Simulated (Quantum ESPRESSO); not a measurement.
A self-consistent single point of Ni3Si (P4mm, 4 atoms in the cell) with Quantum ESPRESSO.

Method: PBE, PSlibrary PAW (PBE) pseudopotentials (plane waves; Quantum ESPRESSO).

```
Ni3Si
1.0
    3.52755     0.00000     0.00000
    0.00000     3.52755     0.00000
    0.00000     0.00000     3.52755
Si Ni
1 3
Direct
  0.00000   0.00000   0.01417
  0.00000   0.50000   0.50000
  0.50000   0.00000   0.50000
  0.50000   0.50000   0.00000
```

Reference input (self-consistent single point, DFT, PBE, plane waves, PSlibrary PAW (PBE) pseudopotentials): ecutwfc = 50 Ry; ecutrho = 300 Ry; occupations = smearing; smearing = gaussian; degauss = 0.0073499 Ry; potentials = {Si: Si.pbe-n-kjpaw_psl.1.0.0.UPF, Ni: Ni.pbe-n-kjpaw_psl.1.0.0.UPF}; K_POINTS = automatic 4 4 4 0 0 0; conv_thr = 1e-10 Ry; mixing_beta = 0.5. This run's input differs from it in these lines:

```diff
@@ -15,5 +15,3 @@
   ecutrho = 300
-  occupations = 'smearing'
-  smearing = 'gaussian'
-  degauss = 0.0073499
+  occupations = 'tetrahedra_opt'
 /
```

The program printed (abridged):

```
     Self-consistent Calculation

     iteration #  1     ecut=    50.00 Ry     beta= 0.50

     total energy              =    -603.74336459 Ry
     estimated scf accuracy    <       0.34839567 Ry

     iteration #  2     ecut=    50.00 Ry     beta= 0.50

     total energy              =    -603.84487405 Ry
     estimated scf accuracy    <       1.18896549 Ry

     iteration #  3     ecut=    50.00 Ry     beta= 0.50

     total energy              =    -603.95940625 Ry
     estimated scf accuracy    <       0.05795286 Ry

   [... 95 blocks of this kind left out ...]

     iteration # 99     ecut=    50.00 Ry     beta= 0.50

     total energy              =    -603.97495755 Ry
     estimated scf accuracy    <       0.00004054 Ry

     iteration #100     ecut=    50.00 Ry     beta= 0.50

     total energy              =    -603.97495608 Ry
     estimated scf accuracy    <       0.00002732 Ry
     End of self-consistent calculation

     convergence NOT achieved after 100 iterations: stopping

   JOB DONE.
```

The run ended unconverged after 100 iterations. 

The starting cell has typed, rounded lattice constants, without a prior relaxation at this level. Its lattice was rescaled by up to half a per cent. One atom was moved a little off its site on purpose.

Cost on one core of a shared machine: roughly 5 min.
